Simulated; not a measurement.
**GeIr (Pnma, No. 62)**

Computed with PBE-D3(BJ) (plane waves, PAW).

Numerical settings: plane-wave cutoff 500 eV, 8×12×6 k mesh (along the axes of the cell as run), Fermi–Dirac smearing 0.05 eV, no spin polarisation, scalar-relativistic PAW data made under PBE.

Cell (relaxed at this level):

```
IrGe
1.0
    5.57682     0.00000     0.00000
    0.00000     3.55199     0.00000
    0.00000     0.00000     6.26671
Ge Ir
4 4
Direct
  0.81071   0.75000   0.57746
  0.18929   0.25000   0.42254
  0.68929   0.25000   0.07746
  0.31071   0.75000   0.92254
  0.99523   0.75000   0.20485
  0.00477   0.25000   0.79515
  0.50477   0.25000   0.70485
  0.49523   0.75000   0.29515
```

```
Property  Value
--------  -----
band gap   none
```

Spin–orbit coupling is not included.

Computed values are for the static lattice.

Cost on a shared machine: around 6 core-minutes (rough).

The program is a first-principles code.
